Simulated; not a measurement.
Model: Cu(111), 3x3 cell, 3 layers, lowest layer fixed; cell 7.6 x 7.6 Å at 60°; about 4 Å thick over the host's atoms, 9 atoms held. These are PBE-D3(BJ) (plane waves to 420 eV, PAW) values and carry that method's errors. k mesh 4 x 4 x 1. The slab states were run without spin polarisation. No Hubbard U. Slab thickness, cell and mesh are as stated and are not converged limits. Each barrier is the saddle point's height over the relaxed start (climbing-image NEB, finished by a saddle search where needed); no vibrational corrections are included. The program's default check of the saddle order raised no doubt, which doesn't prove first order. The ends were relaxed from one prepared geometry each.

Consider this step: SiH3 dissociates at its Si-H bond, H on Cu and Si on Cu (ending with Cu(15)-H(a1), Cu(18)-Si(a0), Cu(21)-H(a1), Cu(24)-H(a1)).

Start:

| atom | x (Å) | y (Å) | z (Å) |
|---|---|---|---|
| Cu(0) | 0.002 | 0.004 | 5.175 |
| Cu(3) | 5.044 | -4.359 | 5.116 |
| Cu(4) | 0.003 | -2.907 | 3.061 |
| Cu(6) | 6.305 | -2.178 | 5.172 |
| Cu(7) | 1.263 | -0.724 | 3.060 |
| Cu(9) | -1.247 | -6.537 | 5.120 |
| Cu(10) | 1.264 | -5.088 | 3.066 |
| Cu(12) | 0.003 | -4.371 | 5.124 |
| Cu(13) | 2.511 | -2.900 | 3.076 |
| Cu(15) | 1.259 | -2.178 | 5.170 |
| Cu(16) | 3.783 | -0.726 | 3.064 |
| Cu(18) | 1.254 | -6.537 | 5.122 |
| Cu(19) | 0.002 | 1.445 | 3.077 |
| Cu(21) | 2.522 | -4.360 | 5.120 |
| Cu(22) | 5.054 | -2.900 | 3.073 |
| Cu(24) | 3.783 | -2.178 | 5.116 |
| Cu(25) | 2.523 | -7.271 | 3.064 |
| Si(a0) | 0.010 | -1.452 | 7.196 |
| H(a1) | 1.208 | -2.127 | 7.803 |
| H(a2) | -1.193 | -2.124 | 7.796 |
| H(a3) | 0.010 | -0.048 | 7.737 |

End:

```
atom     x (Å)   y (Å)  z (Å)
------  ------  ------  -----
Cu(0)    0.015  -0.022  5.137
Cu(3)    5.052  -4.375  5.114
Cu(4)    0.015  -2.906  3.078
Cu(6)    6.329  -2.194  5.132
Cu(7)    1.263  -0.740  3.076
Cu(9)   -1.264  -6.531  5.128
Cu(10)   1.266  -5.090  3.078
Cu(12)  -0.017  -4.373  5.133
Cu(13)   2.517  -2.907  3.057
Cu(15)   1.260  -2.184  5.231
Cu(16)   3.783  -0.732  3.075
Cu(18)   1.228  -6.528  5.142
Cu(19)  -0.009   1.451  3.087
Cu(21)   2.518  -4.361  5.183
Cu(22)   5.040  -2.899  3.086
Cu(24)   3.775  -2.184  5.178
Cu(25)   2.516  -7.271  3.029
Si(a0)  -1.367  -0.712  6.983
H(a1)    2.533  -2.918  6.136
H(a2)   -1.931  -1.730  7.935
H(a3)   -0.644   0.243  7.893
```

Question: Give the geometry at the top of the path.

Answer: 
```
atom    x (Å)  y (Å)  z (Å)
------  -----  -----  -----
Cu(0)   -0.02   0.00   5.20
Cu(3)    5.04  -4.36   5.13
Cu(4)    0.00  -2.91   3.06
Cu(6)    6.25  -2.15   5.10
Cu(7)    1.26  -0.73   3.07
Cu(9)   -1.25  -6.53   5.13
Cu(10)   1.27  -5.08   3.09
Cu(12)   0.00  -4.36   5.18
Cu(13)   2.52  -2.91   3.05
Cu(15)   1.30  -2.21   5.12
Cu(16)   3.78  -0.72   3.07
Cu(18)   1.25  -6.53   5.15
Cu(19)   0.00   1.44   3.10
Cu(21)   2.53  -4.37   5.20
Cu(22)   5.04  -2.91   3.06
Cu(24)   3.79  -2.17   5.10
Cu(25)   2.52  -7.26   3.05
Si(a0)   0.18  -1.49   7.00
H(a1)    1.18  -3.30   6.33
H(a2)   -0.85  -2.33   7.71
H(a3)    1.06  -1.00   8.11
```
It lies 0.34 eV over the start.
